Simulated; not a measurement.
**A computed series for CsSnI3: response to strain**

Start from CsSnI3 in the cubic perovskite structure (space group Pm-3m, No. 221).

```
CELL_PARAMETERS angstrom
      6.03051     0.00000     0.00000
      0.00000     6.03051     0.00000
      0.00000     0.00000     6.03051
ATOMIC_POSITIONS crystal
  Cs 0.00000 0.00000 0.00000
  Sn 0.50000 0.50000 0.50000
  I  0.50000 0.00000 0.50000
  I  0.00000 0.50000 0.50000
  I  0.50000 0.50000 0.00000
```

Strains are applied to the cell and any free atomic positions relax.

The values are results of DFT with LDA, PAW potentials and a 420 eV plane-wave cutoff, no spin-orbit coupling, not measurements.

Notes on the quantities. energy relative to the base: free energy F.

```json
[
 {"variant": "base", "pressure": "0.0 GPa", "energy relative to the base": "0 meV/atom", "volume per atom": "43.86 Å³"},
 {"variant": "isotropic strain −3.00 %", "pressure": "2.4 GPa", "energy relative to the base": "+26 meV/atom", "volume per atom": "40.03 Å³"},
 {"variant": "isotropic strain −2.40 %", "pressure": "1.8 GPa", "energy relative to the base": "+17 meV/atom", "volume per atom": "40.78 Å³"},
 {"variant": "isotropic strain −1.80 %", "pressure": "1.3 GPa", "energy relative to the base": "+9.1 meV/atom", "volume per atom": "41.54 Å³"},
 {"variant": "isotropic strain −1.20 %", "pressure": "0.8 GPa", "energy relative to the base": "+4.0 meV/atom", "volume per atom": "42.30 Å³"},
 {"variant": "isotropic strain −0.60 %", "pressure": "(withheld)", "energy relative to the base": "(withheld)", "volume per atom": "43.08 Å³"}
]
```

**Question.** What belongs in the blanks?

**Answer.** 
- isotropic strain −0.60 %, pressure: 0.4 GPa
- isotropic strain −0.60 %, energy relative to the base: +1.0 meV/atom

No phonon test of stability was made. All final runs are without spin polarisation. Many cubic perovskites are stable only at high temperature; tilts and polar distortions were not tested.
